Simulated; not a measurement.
Si (diamond structure, lowered to Imma by the strain), PBEsol with spin-orbit coupling, rigid bands: Condition of this run: uniaxial stress along [110] of -1 GPa (compression positive) (the target of the relaxation). band gap 0.40 eV, N_c = 1.32e19 cm⁻³ and N_v = 1.28e19 cm⁻³ at 300 K, conductivity masses along y (a = (0.01, 2.72, 2.71) Å; b = (2.72, 0.01, 2.71) Å; c = (2.73, 2.73, 0.00) Å) of 0.227 mₑ (electrons) and 0.348 mₑ (holes). Take k_BT = 0.02585 eV.

Problem. A film of it is 5 nm thick, with its normal along the direction named. Estimate the confinement energies in an infinite well.

Solution. ħ²π²/(2m t²) = 0.376 eV·nm²/(m/mₑ × t²) gives 66.3 meV for electrons and 43.2 meV for holes, so the gap would widen to about 0.51 eV. Finite barriers and nonparabolic bands lower this, and with several valleys or bands the heaviest mass along the normal sets the lowest level, not this average.

Problem. What built-in voltage has an abrupt junction with N_A = 1e17 and N_D = 1e17 cm⁻³, all dopants ionised?

Solution. V_bi = E_g/e − (k_BT/e) ln(N_c N_v/(N_A N_D)) = 0.40 − 0.02585 × 9.73 = 0.15 V. It follows the computed gap one for one.

Problem. Find the intrinsic carrier density and the intrinsic Fermi level.

Solution. n_i = √(N_c N_v) exp(−E_g/2k_BT) = 1.30e19 × exp(−7.74) = 5.7e15 cm⁻³. The level lies (k_BT/2) ln(N_v/N_c) = 0 meV from mid-gap (positive towards the conduction band). Each 0.1 eV added to the gap lowers n_i by a factor of 6.9.

PBEsol strongly underestimates silicon's gap, so the real n_i is orders of magnitude lower and the real built-in voltage higher. Rigid, parabolic bands with the computed gap; masses take one relaxation time for all states.
